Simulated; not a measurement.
A periodic model of molten Si20O47Hf4: The frame is taken from the liquid, at a set temperature of 3500 K (mean kinetic temperature of the stretch 3963 K), run with the CHGNet potential and a short-range wall. O atoms were pushed apart under 1.9 Å during the dynamics, to hinder bonds among them. The volume is set by the preparation, not predicted. It is a model cell: composition and starting density were chosen by hand, and all elements were melted together. Formal charges leave 2 electrons over. The stretch lasted under a few ps.

```
CELL_PARAMETERS angstrom
     10.17413     0.00000     0.00000
      0.00000    10.17413     0.00000
      0.00000     0.00000    10.17413
ATOMIC_POSITIONS crystal
  Si 0.00095 0.53612 0.11679
  Si 0.10260 0.30515 0.02627
  Si 0.23930 0.64264 0.51089
  Si 0.92883 0.23397 0.61941
  Si 0.97974 0.00741 0.62956
  Si 0.66838 0.64296 0.40424
  Si 0.97958 0.07682 0.11665
  Si 0.46733 0.01981 0.43578
  Si 0.32336 0.90909 0.69902
  Si 0.63064 0.95810 0.84486
  Si 0.09443 0.84599 0.40177
  Si 0.36987 0.34459 0.00861
  Si 0.18052 0.46119 0.35488
  Si 0.44275 0.57496 0.17949
  Si 0.83159 0.76325 0.71828
  Si 0.85840 0.78812 0.97030
  Si 0.27607 0.15933 0.41701
  Si 0.27133 0.08560 0.93263
  Si 0.44022 0.85399 0.04878
  Si 0.61476 0.12755 0.06199
  O  0.41084 0.76564 0.16205
  O  0.49283 0.46869 0.06289
  O  0.41023 0.92757 0.56770
  O  0.92022 0.67414 0.07906
  O  0.88000 0.04332 0.28493
  O  0.02981 0.45057 0.99176
  O  0.86323 0.10275 0.56115
  O  0.55644 0.58323 0.28184
  O  0.81523 0.55151 0.40370
  O  0.34362 0.04455 0.33571
  O  0.30927 0.06465 0.74099
  O  0.14385 0.53720 0.50304
  O  0.93310 0.79958 0.82927
  O  0.25078 0.32601 0.11418
  O  0.81315 0.61640 0.68655
  O  0.53370 0.99754 0.10070
  O  0.93008 0.93865 0.05130
  O  0.95241 0.22836 0.09349
  O  0.13543 0.12328 0.16892
  O  0.87566 0.30690 0.46414
  O  0.22018 0.73296 0.36264
  O  0.11290 0.17437 0.93166
  O  0.70998 0.79538 0.34836
  O  0.85767 0.45265 0.14789
  O  0.47940 0.87104 0.87513
  O  0.22863 0.31937 0.39167
  O  0.86096 0.32985 0.71439
  O  0.69647 0.83783 0.94922
  O  0.29597 0.44411 0.88189
  O  0.29409 0.93827 0.00054
  O  0.04259 0.48193 0.25506
  O  0.34904 0.54596 0.59733
  O  0.97054 0.81122 0.34066
  O  0.45082 0.20634 0.99123
  O  0.63273 0.02683 0.42492
  O  0.69585 0.87039 0.72425
  O  0.91909 0.85242 0.58633
  O  0.95891 0.08026 0.76568
  O  0.66751 0.24458 0.16507
  O  0.61755 0.59051 0.56006
  O  0.07678 0.14223 0.57440
  O  0.41072 0.16297 0.51812
  O  0.60267 0.41193 0.69821
  O  0.10429 0.95698 0.51818
  O  0.33118 0.50862 0.29280
  O  0.20974 0.80425 0.67668
  O  0.68082 0.09937 0.89315
  Hf 0.79858 0.33389 0.29109
  Hf 0.76256 0.45247 0.57513
  Hf 0.80674 0.96022 0.44333
  Hf 0.42693 0.38771 0.70177
```

All values below come from PBE, scalar-relativistic without spin-orbit coupling (plane waves to 420 eV, PAW). Sampling: the zone centre alone; Fermi-Dirac width 0.1 eV; no spin polarisation.

What static pressure (without the ions' kinetic part) does the frame have on this sampling and cutoff?

-2.68 GPa

Give the DFT forces beside those of the CHGNet potential, and the mean absolute difference of the components.


```tsv
atom	Fx	Fy	Fz	Fx CHGNet	Fy CHGNet	Fz CHGNet
Si1	-7.66	1.11	-0.53	-7.34	1.35	-0.72
Si2	-1.79	-2.25	2.36	-1.53	-1.47	2.11
Si3	7.86	6.91	3.15	6.61	5.64	3.14
Si4	4.03	-2.02	-1.05	3.58	-1.59	-1.49
Si5	4.16	-0.39	0.91	3.27	-0.95	-0.03
Si6	0.23	1.47	-1.30	-0.07	1.28	-1.42
Si7	1.66	-3.03	4.42	1.25	-3.31	4.64
Si8	2.65	0.14	4.62	2.29	0.17	4.88
Si9	0.25	0.58	-0.83	0.13	0.53	-1.09
Si10	1.00	-5.99	0.78	0.64	-6.11	0.86
Si11	5.42	0.82	2.58	5.04	0.23	2.44
Si12	0.72	5.02	-0.86	0.87	5.47	-0.95
Si13	0.10	1.30	-2.24	0.30	1.77	-1.35
Si14	-0.93	-0.31	1.52	-1.20	-0.88	1.86
Si15	-1.45	3.04	-3.97	-1.69	2.84	-3.69
Si16	1.19	3.97	4.76	0.54	3.65	4.38
Si17	-3.21	4.06	1.95	-2.78	4.05	2.62
Si18	-1.63	-0.45	-1.21	-1.59	-0.82	-1.73
Si19	0.39	8.19	-5.95	0.40	8.41	-5.93
Si20	-0.82	2.13	-1.07	-1.12	2.14	-1.05
O21	-0.33	-6.14	2.51	-0.19	-6.02	2.10
O22	-2.95	-0.32	0.48	-3.21	-0.20	0.38
O23	1.90	-0.83	-2.30	2.10	-1.25	-2.23
O24	0.24	1.53	-1.92	0.38	1.76	-2.06
O25	0.24	1.88	-1.11	0.54	1.89	-1.10
O26	3.69	-1.97	-2.10	4.01	-2.57	-2.39
O27	-4.31	-2.44	-1.23	-4.08	-2.52	-0.72
O28	3.67	0.79	2.56	4.06	1.07	2.79
O29	-2.59	-1.16	-0.45	-2.58	-1.31	-0.03
O30	0.53	-2.34	-2.73	0.39	-1.99	-3.15
O31	-0.82	-0.10	4.34	-0.83	0.13	4.74
O32	-7.32	-7.05	-3.11	-7.00	-6.22	-3.65
O33	0.72	-0.73	2.07	0.71	-0.81	2.09
O34	-1.39	0.77	-1.49	-1.50	0.64	-1.63
O35	1.01	-1.34	0.21	1.28	-1.18	0.27
O36	-0.15	-1.68	0.38	0.02	-2.01	0.20
O37	-0.45	-0.60	-1.13	-0.31	-0.44	-1.32
O38	-1.82	3.31	-1.02	-1.99	3.49	-0.92
O39	-0.56	-2.62	0.29	-1.01	-2.67	0.17
O40	0.47	0.73	1.50	0.73	0.65	1.74
O41	-0.40	1.14	3.28	-0.70	1.53	3.56
O42	3.79	-0.56	-1.80	4.17	-0.43	-1.79
O43	-1.16	-2.54	2.47	-1.35	-2.53	2.60
O44	-2.32	-0.89	1.86	-2.19	-1.34	2.49
O45	0.45	0.74	-0.53	0.66	1.04	-0.47
O46	0.36	-3.98	1.01	0.14	-4.70	0.49
O47	-0.75	2.20	0.49	-0.21	1.84	0.35
O48	3.12	-1.56	2.38	3.58	-1.17	2.72
O49	3.36	-3.54	-0.14	3.55	-4.06	0.02
O50	0.00	0.84	0.36	-0.39	0.93	0.65
O51	5.84	-0.21	4.45	5.72	-0.54	4.67
O52	0.88	0.02	0.25	1.27	0.04	0.44
O53	-4.88	-1.19	-2.67	-4.19	-0.96	-2.25
O54	0.45	-0.37	-0.35	0.08	-0.32	-0.42
O55	-5.83	1.25	-0.03	-5.91	1.02	-0.13
O56	0.82	0.39	-2.07	1.19	0.27	-2.37
O57	-2.41	-0.71	2.96	-2.26	-0.50	2.73
O58	-0.16	-0.74	0.77	-0.27	-0.26	0.46
O59	-0.95	-2.42	-1.09	-0.63	-2.68	-1.37
O60	-0.09	1.51	-4.93	-0.10	1.49	-4.95
O61	0.74	6.27	0.66	0.36	6.19	0.73
O62	-0.48	1.78	-0.70	0.06	2.16	-0.37
O63	-0.09	-1.61	0.70	-0.17	-1.48	0.66
O64	1.57	-3.17	-2.76	1.74	-2.52	-2.57
O65	-1.57	1.21	-1.09	-1.71	1.48	-1.64
O66	0.82	-1.95	-0.11	1.08	-2.08	-0.13
O67	-1.38	1.06	2.39	-1.53	1.04	2.65
Hf68	1.33	1.70	-5.84	1.25	1.92	-5.58
Hf69	0.30	2.48	3.43	0.10	2.09	2.91
Hf70	0.10	-3.56	-6.56	0.48	-3.34	-5.88
Hf71	-3.42	2.39	-0.59	-2.95	2.99	-1.00
```
(forces in eV/Å)
Mean absolute difference 0.276 eV/Å against an r.m.s. DFT component of 2.63 eV/Å.
